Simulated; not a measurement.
A run: ZrSe2 with a change (tensor shear ε_xz = +0.86 %); PBEsol-D3(BJ) (plane waves to 420 eV, PAW, no SOC).

Input:

Input:
```yaml
crystal:
  lattice:
    - [3.6598176786, 0, 0.031474432]
    - [-1.8299088393, 3.1694950828, -0.015737216]
    - [0.0502346742, 0, 5.8412411874]
  atoms:
    - { symbol: Zr, position: [0, 0, 0] }
    - { symbol: Se, position: [0.3333333333, 0.6666666667, 0.2753482735] }
    - { symbol: Se, position: [0.6666666667, 0.3333333333, 0.7246517265] }
basis: { ecutwfc: 420, ecutrho_ratio: 4, xc_grid: 2, fft_grid_basis: typed }
kpoints: { mp_grid: { grid: [18, 18, 10] } }
hamiltonian:
  xc: pbesol
  dispersion: d3bj
  pseudopotentials: { kind: paw }
scf: { occupations: { method: fermi_dirac, width: 0.1 }, convergence: { dr2_threshold: 0.0000000003 } }
relax: { f_tol: 0.005, max_steps: 50 }
output: { forces: true, stress: true }
checkpoint: { write: state.ck, write_every: 1000 }
```

Output (explanatory and most iteration lines left out):

```
Relaxation: its limit of steps is 50 (relax.max_steps)
Pseudopotential: Zr, paw, valence charge 12
Pseudopotential: Se, paw, valence charge 16
Crystal: 3 atoms, lattice volume = 67.752 Å³
Basis set: ecut = 420 eV, 1329 PW (Γ), exchange–correlation on 50×50×80 points (8 copies of the dense FFT grid, shifted against one another)
Bands: 27, of which v1, the nominal top of the filled ones, is band 22 counted from 1 (21 counted from 0)
Symmetry: 2 space group operations
Space group: P-1 (ITA 2), of the structure as read, at distance tolerance 4.1e-5 Å
k-points: 1624 of 3240
Functional: x = pbesol(κ = 0.804, μ = 0.12345679012345678), c = pbesol(β = 0.046)
SCF iter   1: F=—  HF=-14982.275855 eV  |F-HF|=—  |Δ(HF+E_count)|=         —  Δρ=2.50e-3  dr2=4.46e-3  ethr=1.77e-3  ⟨swp⟩=5.2  Hψ=170396  notcnv=0
SCF iter   2: F=—  HF=-14982.275856 eV  |F-HF|=—  |Δ(HF+E_count)|=   1.71e-6  Δρ=1.31e-3  dr2=1.72e-3  ethr=1.01e-5  ⟨swp⟩=2.0  Hψ=91886  notcnv=0
SCF 1 converged in 9 iterations: F = -14982.274689 eV  dr2 = 4.64e-11
relax step   1: F+E_penalty+E_count = -14982.27468940 eV  Δ(F+E_penalty+E_count) = +0.000e0 eV  max|allowed force component| = 1.549e-1 eV/Å  Δτ_max = 0.0000 Å  (9 SCF iters, accepted)
Crystal: 3 atoms, lattice volume = 67.752 Å³
SCF iter   1: F=—  HF=-14982.278020 eV  |F-HF|=—  |Δ(HF+E_count)|=         —  Δρ=3.69e-3  dr2=6.49e-3  ethr=1.50e-5  ⟨swp⟩=1.8  Hψ=148208  notcnv=0
SCF iter   2: F=—  HF=-14982.276311 eV  |F-HF|=—  |Δ(HF+E_count)|=   1.71e-3  Δρ=2.08e-3  dr2=2.36e-3  ethr=1.47e-5  ⟨swp⟩=1.0  Hψ=43848  notcnv=0
SCF 2 converged in 9 iterations: F = -14982.275526 eV  dr2 = 5.45e-11
relax step   2: F+E_penalty+E_count = -14982.27552570 eV  Δ(F+E_penalty+E_count) = -8.363e-4 eV  max|allowed force component| = 1.371e-1 eV/Å  Δτ_max = 0.0469 Å  (9 SCF iters, accepted)
Crystal: 3 atoms, lattice volume = 67.752 Å³
SCF iter   1: F=—  HF=-14982.279115 eV  |F-HF|=—  |Δ(HF+E_count)|=         —  Δρ=1.77e-3  dr2=1.49e-3  ethr=3.37e-5  ⟨swp⟩=2.3  Hψ=89467  notcnv=0
SCF iter   2: F=—  HF=-14982.278733 eV  |F-HF|=—  |Δ(HF+E_count)|=   3.82e-4  Δρ=9.96e-4  dr2=5.40e-4  ethr=3.38e-6  ⟨swp⟩=1.0  Hψ=56840  notcnv=0
SCF 3 converged in 9 iterations: F = -14982.278544 eV  dr2 = 2.78e-11
relax step   3: F+E_penalty+E_count = -14982.27854414 eV  Δ(F+E_penalty+E_count) = -3.018e-3 eV  max|allowed force component| = 5.528e-3 eV/Å  Δτ_max = 0.0224 Å  (9 SCF iters, accepted)
Crystal: 3 atoms, lattice volume = 67.752 Å³
SCF iter   1: F=—  HF=-14982.278560 eV  |F-HF|=—  |Δ(HF+E_count)|=         —  Δρ=6.38e-5  dr2=2.37e-6  ethr=5.14e-8  ⟨swp⟩=2.0  Hψ=82634  notcnv=0
SCF iter   2: F=—  HF=-14982.278547 eV  |F-HF|=—  |Δ(HF+E_count)|=   1.27e-5  Δρ=3.38e-5  dr2=7.42e-7  ethr=5.39e-9  ⟨swp⟩=1.0  Hψ=56840  notcnv=0
SCF 4 converged in 6 iterations: F = -14982.278547 eV  dr2 = 1.47e-10
relax step   4: F+E_penalty+E_count = -14982.27854674 eV  Δ(F+E_penalty+E_count) = -2.600e-6 eV  max|allowed force component| = 3.660e-3 eV/Å  Δτ_max = 0.0009 Å  (6 SCF iters, accepted)
SCF converged after 6 iterations
Free energy (F): -14982.278547 eV
Internal energy: -14982.263568 eV  (E = F + TS)
E sigma→0 (E₀):  -14982.271057 eV
Entropy (-TS):   -0.014979 eV (-4.993 meV/atom)
Fermi energy:    10.705541 eV
  E_disp       = -1.239577  (pairwise vdW)
--- Forces (eV/Å), atoms counted from 1 ---
  atom   1  Zr     0.00000000     0.00000000     0.00000000
  atom   2  Se    -0.00022884    -0.00000024     0.00366024
  atom   3  Se     0.00022884     0.00000024    -0.00366024
--- Stress (GPa, compression-positive) ---
        0.031707       0.114739      -0.402738
        0.114739       0.024005      -0.017356
       -0.402738      -0.017356       0.063690
  P = ⅓ Tr σ = 0.0398 GPa (0.398 kbar)
--- Relaxed structure (4 steps of the walk, 4 accepted, 0 SCFs on fresh bases) ---
  atoms:
    - { symbol: Zr, position: [0.0, 0.0, 0.0] }
    - { symbol: Se, position: [0.32656527388561696, 0.6667266174991706, 0.2752643166962576] }
    - { symbol: Se, position: [0.6734347261143832, 0.33327338250082933, 0.7247356833037424] }
```

The cells carry an imposed strain or load. Stability against distortions was not tested. All final runs are without spin polarisation. The cell was made from ZrSe2 in the CdI2 type structure (space group P-3m1, No. 164; layered, stacked along the Cartesian z axis) by this change: tensor shear ε_xz = +0.86 %.
